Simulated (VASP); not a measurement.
## KMgF3: stress against strain

KMgF3 (cubic perovskite, Pm-3m, 13.231 Å³/atom and stress up to 0.05 GPa in the relaxed cell, cube axes along x, y and z) under an equal strain ε along x and y, with z held. PBE in VASP (plane waves, PAW), 600 eV, 8×8×8 Γ-centred mesh, Gaussian smearing 0.05 eV; ions are relaxed, or left where forces stay under 0.02 eV/Å, within the symmetry of each cell. Stress is positive for a compressed cell.

Here s stands for strain and y for stress xx.

```
strain (%)  stress xx (GPa)
----------  ---------------
-1.50                  2.66
-1.00                  1.70
-0.50                  0.80
0.00                  -0.05
0.50                  -0.85
1.00                  -1.60
1.50                  -2.30
3.00                      ?
```

Taking a straight line for y over the 7 complete rows: Means: s 0, y 0.051. About the means, the sum of products is -11.565 and the sum of squares of s is 7.0000; the slope is their ratio. Least squares gives y = 0.051 - 1.6521·s. Residuals (row less fit): 0.131, -0.003, -0.077, -0.101, -0.075, 0.001, 0.127; standard error 0.105 (degrees of freedom: 5). The slope gives the elastic constants C11 + C12 = 165 ± 4 GPa (± standard error of the fit, which holds the terms cut off).

### Question
What does the fit predict for y at s = 3.00, and how far is the calculated value from it?

### Answer
y = 0.051 - 1.6521 × 3.0 = -4.905 GPa. The calculation gives -4.16 GPa, 0.745 GPa above the prediction (10.9 % of the range of y in the table once this row is filled in). The row lies outside the fitted rows, so this is an extrapolation. From the scatter of the fitted rows alone, a prediction at this place has a standard error of 0.164 GPa, so the miss is 4.5 times that.

A polynomial of degree 2 through the 12 other runs of the series gives -4.10 there, so most of the miss is curvature that the fit leaves out. The primitive cell can neither tilt nor turn polar against its symmetry, as such crystals can under strain. Rows are the converged runs of the series near zero and its far end, less any whose ions stayed unrelaxed beside relaxed ones; series whose fitted rows scatter by over a few per cent of the range, as at a crossing or softening among them, aren't shown in this form. Most that stay on the fit to the last digits aren't either.
